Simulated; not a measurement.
Start from CaIr2 in the cubic Laves (MgCu2 type) structure (space group Fd-3m, No. 227; a = 7.485 Å; a cell from a computed database, its experimental status unchecked).

Perturbation: every lattice vector is stretched by 2.95 %, atoms relaxed at fixed cell.

Levels (PAW): PBEsol (420 eV, without spin-orbit coupling); PBEsol+SOC (420 eV, spin-orbit coupling included).

The geometry is relaxed with PBEsol.

```
Property             Value
---------------  ---------
PBEsol pressure  -13.1 GPa
```

Question: Predict the pressure from PBEsol+SOC.

Answer: The pressure grows by 0.5 GPa, from -13.1 GPa to -12.6 GPa.

Single points use the geometry relaxed with PBEsol. The spin-orbit shifts are approximate. The cells carry an imposed strain or load. Whether these cells are dynamically stable was not tested. The runs without spin-orbit coupling are not spin-polarised. CaIr2 has a high density of states at the Fermi level and may be magnetic at this level.
